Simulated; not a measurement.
## Short convergence ladders for CrNi₃ (P4mm, 4 atoms in the cell)

```
CrNi3
1.0
    3.55519     0.00000     0.00000
    0.00000     3.55519     0.00000
    0.00000     0.00000     3.55519
Cr Ni
1 3
Direct
  0.00000   0.00000   0.01406
  0.00000   0.50000   0.50000
  0.50000   0.00000   0.50000
  0.50000   0.50000   0.00000
```
Moments meant for the start (each program seeds them in its own way; μB, in the order of the atoms Cr Ni Ni Ni): 3.0 0.0 0.0 0.0.

Base method: PBEsol, default PAW files made with PBE (plane waves).

Base settings: basis.ecutwfc = 420 eV; kpoints.mp_grid.grid = 9 9 9; hamiltonian.xc = pbesol; hamiltonian.pseudopotentials = {kind: paw} (the program's default PAW files); magnetization.spin_polarized = true; scf.occupations.method = gaussian; scf.occupations.width = 0.1 eV.

The count of work is k-points × plane waves × bands × iterations; it is no time. 

**Shifted k-point meshes**

In this ladder: kpoints.mp_grid.shift = 0.5 0.5 0.5.

Only quantities that move along the ladder and can be compared are tabulated.

```tsv
kpoints.mp_grid.grid	free energy less the last step's (meV/atom)	pressure (GPa)	largest difference of a force vector from the last step's (eV/Å)	net moment (μB/atom)	count of work / last
2 2 2	-148.34	-14.69	0.249	0.500	0.0048
4 4 4	-0.15	-9.74	0.033	0.563	0.029
6 6 6	-0.37	-10.08	0.019	0.522	0.092
8 8 8	-0.07	-10.06	0.006	0.539	0.19
13 13 13	0.00	-9.99	0.000	0.540	1.0
```

Coarsest kpoints.mp_grid.grid that holds the net moment within 0.01 μB/atom of the last step, with all finer ones: 8 8 8, at 0.19 of the last step's count of work; the step before is off by 0.018 μB/atom.

Coarsest kpoints.mp_grid.grid that holds the forces within 0.01 eV/Å: not settled: the last two steps still differ by 0.006 eV/Å, over half the tolerance, so the ladder does not show it.

Coarsest kpoints.mp_grid.grid that holds the free energy within 1 meV/atom of the last step, with all finer ones: 4 4 4, at 0.029 of the last step's count of work; the step before is off by 150 meV/atom.

**The k-point mesh at a smearing width of 0.3 eV**

In this ladder: scf.occupations.width = 0.3 eV.

Only quantities that move along the ladder and can be compared are tabulated.

| kpoints.mp_grid.grid | free energy less the last step's (meV/atom) | pressure (GPa) | largest difference of a force vector from the last step's (eV/Å) | net moment (μB/atom) | count of work / last |
|---|---|---|---|---|---|
| 3 3 3 | -13.52 | -9.19 | 0.006 | 0.664 | 0.031 |
| 5 5 5 | -0.98 | -9.56 | 0.009 | 0.575 | 0.092 |
| 7 7 7 | -1.06 | -9.37 | 0.002 | 0.575 | 0.22 |
| 10 10 10 | 0.09 | -9.39 | 0.001 | 0.575 | 0.60 |
| 12 12 12 | 0.00 | -9.42 | 0.000 | 0.571 | 1.0 |

Coarsest kpoints.mp_grid.grid that holds the pressure within 0.2 GPa of the last step, with all finer ones: 5 5 5, at 0.092 of the last step's count of work; the step before is off by 0.22 GPa.

Coarsest kpoints.mp_grid.grid that holds the free energy within 5 meV/atom of the last step, with all finer ones: 5 5 5, at 0.092 of the last step's count of work; the step before is off by 14 meV/atom.

Coarsest kpoints.mp_grid.grid that holds the forces within 0.005 eV/Å of the last step, with all finer ones: 7 7 7, at 0.22 of the last step's count of work; the step before is off by 0.009 eV/Å.

On the base run: the starting cell comes from a database of computed structures (which also holds hypothetical and non-ambient phases and stackings), without a prior relaxation at this level. Its lattice was rescaled by up to half a per cent. One atom was moved a little off its site on purpose. Only Cr was given a starting moment. In the base run it keeps about 2.0 μB, while the Ni moments stay near zero (about -0.015 μB). Ni can carry a moment too, and starts with Ni moments parallel or antiparallel to that of Cr were not tried, so this need not be the lowest magnetic state. In the base run, with a pressure of about -10 GPa the cell is away from its equilibrium volume at this level. The program's pressure includes its estimate of the finite-basis (Pulay) stress.

Keys are those of the program.
